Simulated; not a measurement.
Time series of an NVE run of Al (fcc), cell Al32, with the crystal as the starting point, held near 7 GPa [in the run: it stayed crystalline; density 2.94 g/cm³, volume -8 % from the start crystal's]. The numbers are results of r2SCAN (plane waves, PAW), not measurements. Free energies are counted from the first row's. On the run's last frame a denser k-mesh moved the forces by 0.074 eV/Å rms, the static pressure by -0.75 GPa and the free energy by -64 meV/atom, which is about how far such values are converged.

```json
[
 {"t (fs)": "0.0", "F − F0 (eV)": "0.000", "E_kin (eV)": "1.411", "P (GPa)": "6.73"},
 {"t (fs)": "98.0", "F − F0 (eV)": "0.077", "E_kin (eV)": "1.334", "P (GPa)": "6.79"},
 {"t (fs)": "196.0", "F − F0 (eV)": "0.316", "E_kin (eV)": "1.096", "P (GPa)": "7.00"},
 {"t (fs)": "294.0", "F − F0 (eV)": "0.314", "E_kin (eV)": "1.098", "P (GPa)": "6.94"},
 {"t (fs)": "392.0", "F − F0 (eV)": "0.043", "E_kin (eV)": "1.367", "P (GPa)": "6.72"},
 {"t (fs)": "490.0", "F − F0 (eV)": "0.175", "E_kin (eV)": "1.236", "P (GPa)": "6.86"},
 {"t (fs)": "588.0", "F − F0 (eV)": "0.270", "E_kin (eV)": "1.141", "P (GPa)": "6.87"},
 {"t (fs)": "686.0", "F − F0 (eV)": "0.206", "E_kin (eV)": "1.205", "P (GPa)": "6.84"},
 {"t (fs)": "784.0", "F − F0 (eV)": "0.251", "E_kin (eV)": "1.160", "P (GPa)": "6.88"},
 {"t (fs)": "882.0", "F − F0 (eV)": "0.120", "E_kin (eV)": "1.291", "P (GPa)": "6.76"},
 {"t (fs)": "980.0", "F − F0 (eV)": "0.225", "E_kin (eV)": "1.186", "P (GPa)": "6.91"},
 {"t (fs)": "1078.0", "F − F0 (eV)": "0.262", "E_kin (eV)": "1.149", "P (GPa)": "6.92"},
 {"t (fs)": "1176.0", "F − F0 (eV)": "0.221", "E_kin (eV)": "1.190", "P (GPa)": "6.84"},
 {"t (fs)": "1274.0", "F − F0 (eV)": "0.207", "E_kin (eV)": "1.204", "P (GPa)": "6.83"},
 {"t (fs)": "1372.0", "F − F0 (eV)": "0.140", "E_kin (eV)": "1.271", "P (GPa)": "6.79"},
 {"t (fs)": "1470.0", "F − F0 (eV)": "-0.029", "E_kin (eV)": "1.439", "P (GPa)": "6.65"},
 {"t (fs)": "1568.0", "F − F0 (eV)": "0.221", "E_kin (eV)": "1.190", "P (GPa)": "6.86"},
 {"t (fs)": "1666.0", "F − F0 (eV)": "0.123", "E_kin (eV)": "1.288", "P (GPa)": "6.78"},
 {"t (fs)": "1764.0", "F − F0 (eV)": "0.035", "E_kin (eV)": "1.376", "P (GPa)": "6.72"},
 {"t (fs)": "1862.0", "F − F0 (eV)": "-0.058", "E_kin (eV)": "1.468", "P (GPa)": "6.69"},
 {"t (fs)": "1960.0", "F − F0 (eV)": "0.161", "E_kin (eV)": "1.250", "P (GPa)": "6.82"},
 {"t (fs)": "2058.0", "F − F0 (eV)": "0.036", "E_kin (eV)": "1.375", "P (GPa)": "6.75"},
 {"t (fs)": "2156.0", "F − F0 (eV)": "0.206", "E_kin (eV)": "1.206", "P (GPa)": "6.81"},
 {"t (fs)": "2254.0", "F − F0 (eV)": "0.157", "E_kin (eV)": "1.254", "P (GPa)": "6.83"},
 {"t (fs)": "2352.0", "F − F0 (eV)": "0.072", "E_kin (eV)": "1.338", "P (GPa)": "6.75"},
 {"t (fs)": "2450.0", "F − F0 (eV)": "0.076", "E_kin (eV)": "1.334", "P (GPa)": "6.74"},
 {"t (fs)": "2548.0", "F − F0 (eV)": "0.431", "E_kin (eV)": "0.980", "P (GPa)": "7.05"},
 {"t (fs)": "2646.0", "F − F0 (eV)": "0.271", "E_kin (eV)": "1.140", "P (GPa)": "6.92"},
 {"t (fs)": "2744.0", "F − F0 (eV)": "0.148", "E_kin (eV)": "1.263", "P (GPa)": "6.80"},
 {"t (fs)": "2842.0", "F − F0 (eV)": "0.272", "E_kin (eV)": "1.139", "P (GPa)": "6.93"},
 {"t (fs)": "2940.0", "F − F0 (eV)": "0.161", "E_kin (eV)": "1.250", "P (GPa)": "6.82"},
 {"t (fs)": "3038.0", "F − F0 (eV)": "-0.086", "E_kin (eV)": "1.496", "P (GPa)": "6.59"}
]
```

### Question
Estimate the mean temperature and pressure of the run and judge its energy conservation.

### Answer
With 3N − 3 = 93 degrees of freedom, T = 2⟨E_kin⟩/((3N − 3)k_B) = 309 ± 1 K over all steps; mean pressure 6.83 GPa; F + E_kin drifts by 0.00 meV/atom per ps, negligible against the kinetic energy.
